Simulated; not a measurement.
Consider MoSe2 (space group P6_3/mmc, No. 194; layered, stacked along the Cartesian z axis).

```
MoSe2
1.0
    3.30492     0.00000     0.00000
   -1.65246     2.86214     0.00000
    0.00000     0.00000    13.09141
Mo Se
2 4
Direct
  0.33333   0.66667   0.25000
  0.66667   0.33333   0.75000
  0.33333   0.66667   0.62343
  0.66667   0.33333   0.12343
  0.66667   0.33333   0.37657
  0.33333   0.66667   0.87657
```

Computed with r2SCAN+rVV10 (PAW, no SOC), earlier PAW set.

Carriers are added at fixed cell with a uniform background; the Fermi–Dirac width is that of 300 K.

One change was made to it. Results:

The Fermi level relative to the doped band's edge (positive inside the band; to 0.05 eV) is +0.30 eV; the gap between the host's bands falls by 0.021 eV (0.99 eV → 0.96 eV); the gap character stays indirect, Γ → k = (0.188, 0.188, 0) in the run's primitive reciprocal basis.

**Question.** Name the change that was made.
A. electrons 3.0×10^21 cm⁻³
B. holes 5.0×10^21 cm⁻³
C. holes 3.0×10^21 cm⁻³

**Answer.** A, electrons 3.0×10^21 cm⁻³. For comparison, the Fermi level from band edge in the other runs: holes 5.0×10^21 cm⁻³ gives +0.65 eV; holes 3.0×10^21 cm⁻³ gives +0.55 eV.

Carriers are added with a uniform compensating background; total energy and stress of such cells depend on the potential's zero and are not compared; many-body gap narrowing is missing at this level. No phonon test of stability was made.
